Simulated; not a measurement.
**Effect of biaxial strain +3.19 %, plane normal [001], relaxed out of plane on SnSe**

Take SnSe in the rock salt structure (space group Fm-3m, No. 225; a = 6.0192 Å) as the base. Axes: x, y, z lie along the cube axes.

It is then changed as follows: tensile biaxial strain of 3.19 % in the plane normal to [001], as in epitaxy on a mismatched substrate; the out-of-plane cell vector and the atoms relax.

The values are results of r2SCAN (PAW; 500 eV plane waves; spin-orbit coupling left out), earlier PAW set, not measurements. k-mesh 10×10×10 (Γ-centred); smearing 0.05 eV (Fermi–Dirac).

The volume per atom goes up by 1.60 Å³ to 28.86 Å³ and the shortest interatomic distance falls by 0.0172 Å, from 3.010 Å to 2.992 Å. The energy grows by 22 meV/atom and the pressure (mean of the normal stresses, compression positive) goes from zero to -25.0 kbar. The out-of-plane strain comes out as -0.57 %. The ratio −ε⊥/ε∥ amounts to 0.18.

Final structure (turned so that z lies along the plane normal):

```xyz
2
Lattice="4.3920 0.0000 0.0000 0.0000 4.3920 0.0000 2.1960 -2.1960 2.9924" Properties=species:S:1:pos:R:3 pbc="T T T"
Sn     0.0000     0.0000     0.0000
Se     4.3920     0.0000     2.9924
```

Stability against distortions was not tested. The zero or small gap of SnSe can change with the level of theory.
